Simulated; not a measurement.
Base system: Al in the fcc (Cu type) structure (space group Fm-3m, No. 225; a = 3.994 Å; relaxed with 0.1 eV smearing). Axes: x, y, z lie along the cube axes.

Level of theory: r2SCAN, no spin-orbit coupling.

Modification: the cell is compressed by 1.00 % along z with no lateral relaxation; the atoms relax in the strained cell.

Q: Predict the stress tensor and what it implies for the stiffness.

A: Stress of the strained cell less that of the base (GPa, compression positive):
```
    0.7     0.0     0.0
    0.0     0.7     0.0
    0.0     0.0     1.4
```

Then −Δσ_ii/ε with ε = -0.0100 gives relaxed-ion elastic constants: C33 ≈ 138 GPa, C13 ≈ 74 GPa and C23 ≈ 74 GPa.

No phonon test of stability was made.
